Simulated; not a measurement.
Starting geometry of a relaxation of a model of amorphous tantalum oxide (Ta16O39), as a machine-learned potential (CHGNet) left it. It is a model cell: composition and starting density were chosen by hand, and all elements were melted together. Formal charges leave 2 electrons over.

```
CELL_PARAMETERS angstrom
      9.28766     0.00000     0.00000
      0.00000     9.28766     0.00000
      0.00000     0.00000     9.28766
ATOMIC_POSITIONS crystal
  Ta 0.02720 0.86199 0.52213
  Ta 0.38534 0.68443 0.44747
  Ta 0.47331 0.85503 0.06306
  Ta 0.85586 0.62586 0.93355
  Ta 0.74242 0.76034 0.28749
  Ta 0.09174 0.93851 0.95337
  Ta 0.25695 0.57810 0.02768
  Ta 0.36725 0.05541 0.40261
  Ta 0.40567 0.44032 0.68055
  Ta 0.74236 0.11089 0.48980
  Ta 0.88080 0.50241 0.55077
  Ta 0.12937 0.13985 0.69885
  Ta 0.59854 0.87058 0.69380
  Ta 0.18969 0.40735 0.30054
  Ta 0.87401 0.22674 0.12035
  Ta 0.76072 0.28134 0.81146
  O  0.96703 0.23795 0.77244
  O  0.78207 0.64090 0.12489
  O  0.19639 0.76015 0.47663
  O  0.53529 0.15323 0.45556
  O  0.77686 0.30677 0.57232
  O  0.27435 0.39185 0.09776
  O  0.74589 0.14770 0.96600
  O  0.30171 0.52721 0.82603
  O  0.94096 0.06179 0.54352
  O  0.07496 0.92433 0.73947
  O  0.05380 0.57871 0.96838
  O  0.81424 0.39567 0.99290
  O  0.76335 0.58265 0.40962
  O  0.05418 0.44088 0.47045
  O  0.78223 0.16734 0.29114
  O  0.45988 0.65640 0.03642
  O  0.19669 0.02920 0.52091
  O  0.24694 0.60843 0.25188
  O  0.23684 0.81374 0.02080
  O  0.94600 0.69629 0.60812
  O  0.21225 0.10160 0.87957
  O  0.71518 0.74525 0.79844
  O  0.82932 0.49353 0.75770
  O  0.53045 0.71549 0.31098
  O  0.27274 0.22530 0.33584
  O  0.48516 0.91502 0.86650
  O  0.01267 0.35488 0.20841
  O  0.37784 0.96065 0.22387
  O  0.93354 0.83322 0.33645
  O  0.68217 0.06501 0.70093
  O  0.27846 0.27735 0.65784
  O  0.56383 0.35291 0.77028
  O  0.92668 0.82139 0.95923
  O  0.65648 0.89386 0.14322
  O  0.01040 0.07909 0.08517
  O  0.43681 0.88710 0.54075
  O  0.49162 0.63920 0.62613
  O  0.70661 0.89547 0.48455
  O  0.35173 0.47566 0.46846
```

Computed with PBE, scalar-relativistic without spin-orbit coupling (plane waves to 420 eV, PAW). Sampling: the zone centre alone; Fermi-Dirac width 0.02 eV; no spin polarisation. One k-point is coarse where levels lie close to the Fermi energy, as here: forces can move by some tenths of an eV/Å on a denser mesh. The cell is held.

Bonds are counted up to Ta-Ta 3.12 Å, Ta-O 2.54 Å, O-O 1.58 Å. Two cations that share two anions don't count as bonded, nor two that share one unless they lie closer than Ta-Ta 3.04 Å.

### Question
What does the relaxation do?

### Answer
The energy falls by 6 meV/atom in 15 steps, and the largest force component goes from 0.77 to 0.012 eV/Å. The run converged. Stress components of up to 2.6 GPa stay. Mean coordination at one set of cut-offs (metal atoms count anions alone where O, N, F or Cl are present): Ta 5.69 to 5.69, O 2.33 to 2.33. A later run seeded with moments kept them.

### Question
Which 6 atoms move most, and how (Å, apart from the cell's own change and a common shift)?

### Answer

```
atom     dx     dy     dz
----  -----  -----  -----
O26   -0.23   0.04  -0.03
O54    0.11  -0.03   0.18
O37    0.03  -0.12  -0.15
O25    0.08   0.10  -0.14
O47   -0.10   0.14   0.07
O52    0.04   0.03  -0.15
```
